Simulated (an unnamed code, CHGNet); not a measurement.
For YSi2 (P6/mmm, No. 191, 3 atoms in the cell; start COD 4344493), the machine-learned potential CHGNet 0.3.0 (trained on PBE and PBE+U data) gives:

* **equilibrium lattice constant a**: 4.085 Å
* **lattice parameter c**: 3.996 Å

Question: What does r²SCAN in the unnamed code (PAW) give for the same quantities?

Answer: 
- lattice constant a: 4.067 Å (falls by 0.4 %)
- lattice parameter c: 3.999 Å (rises by 0.1 %)

Changes are worked out from the printed values.

The cell is an idealised AlB2-type one with every silicon site filled. The real hexagonal yttrium silicide of this type has silicon vacancies, so these lattice constants aren't those of the real material.

Unless a cell is named, each level is at its own relaxed cell (CHGNet 0.3.0 19.25, r²SCAN 19.10 Å³/atom).

The crystal itself was run without spin with r²SCAN; a magnetic state was not tried in these runs.

Caveats: the relaxation could not lower the start's symmetry, so the cell can be a saddle point above a distorted one (CHGNet 0.3.0, r²SCAN). The unnamed code's density-functional and Hartree–Fock values are scalar-relativistic unless marked +SOC, with PAW data made under PBE.

The unnamed code is a first-principles code.
